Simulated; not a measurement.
Data:

Host crystal: monolayer 1H MoS2, with a band gap (PBE, scalar-relativistic without spin-orbit coupling).

End structure of CO on monolayer 1H MoS2, one in a 3x3 cell, started at the site 'top S':

```xyz
29
Lattice="9.5540 0.0000 0.0000 -4.7770 8.2740 0.0000 0.0000 0.0000 22.5000" Properties=species:S:1:pos:R:3 pbc="T T T"
Mo     0.0000     1.8390    11.2502
Mo    -1.5922     4.5966    11.2496
Mo    -3.1847     7.3545    11.2494
Mo     3.1847     1.8390    11.2502
Mo     1.5923     4.5967    11.2500
Mo     0.0000     7.3547    11.2499
Mo     6.3693     1.8388    11.2501
Mo     4.7769     4.5966    11.2496
Mo     3.1846     7.3547    11.2499
S      1.5923     0.9189    12.8126
S     -0.0002     3.6777    12.8130
S     -1.5924     6.4352    12.8125
S      4.7770     0.9194    12.8130
S      3.1848     3.6777    12.8130
S      1.5923     6.4353    12.8129
S      7.9616     0.9194    12.8130
S      6.3693     3.6776    12.8127
S      4.7770     6.4352    12.8125
S      1.5923     0.9197     9.6872
S      0.0002     3.6773     9.6869
S     -1.5921     6.4353     9.6867
S      4.7769     0.9196     9.6872
S      3.1845     3.6773     9.6869
S      1.5923     6.4354     9.6870
S      7.9617     0.9196     9.6872
S      6.3693     3.6771     9.6868
S      4.7768     6.4353     9.6867
C      1.5923     1.8735    16.7194
O      1.5923     0.9627    17.3972
```

Slab: 29 atoms; k 2x2x1, smearing 0.01 eV, dipole-corrected; single point; on the structure that PBE left under its start's symmetry; no spin, no spin-orbit, no U, no dispersion correction. At the end no host atom lies within bonding distance. In PBE it is, or lies within 0.03 eV of, the lowest of the starts that converged; the order may differ at this level.

A negative adsorption energy means that the adsorbate is more stable on the surface than in its reference.

Q: Predict the change of the step from the bottom to the top vacuum level, against the clean slab from r2SCAN, at the PBE geometry.

A: -0.037 eV

Q: Estimate the adsorption energy against CO(g) at the same level that r2SCAN, at the PBE geometry returns for this input.

A: -0.012 eV
